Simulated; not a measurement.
# Element substitutions in CaO

Take CaO in the rock salt structure (space group Fm-3m, No. 225; a = 4.7948 Å) as the base.

Each row replaces one element on all its sites; cell and atoms are relaxed.

Method: r2SCAN, without spin-orbit coupling.

```csv
case,band gap,lattice parameter a
base,4.20 eV,4.795 Å
Ca → Sr,(withheld),5.160 Å
O → F,zero,(withheld)
O → Se,(withheld),5.935 Å
```

Q: Some entries are withheld; estimate them.

A: 
- Ca → Sr, band gap: 3.80 eV
- O → F, lattice parameter a: 5.224 Å
- O → Se, band gap: 2.52 eV

Rock salt CaF (O → F) is a hypothetical compound with one electron too many for a closed shell; it was run as a ferromagnet (0.66 μB per cell), and other magnetic orders were not ruled out. The other three are closed-shell insulators, run without spin polarisation. No phonon test of stability was made.
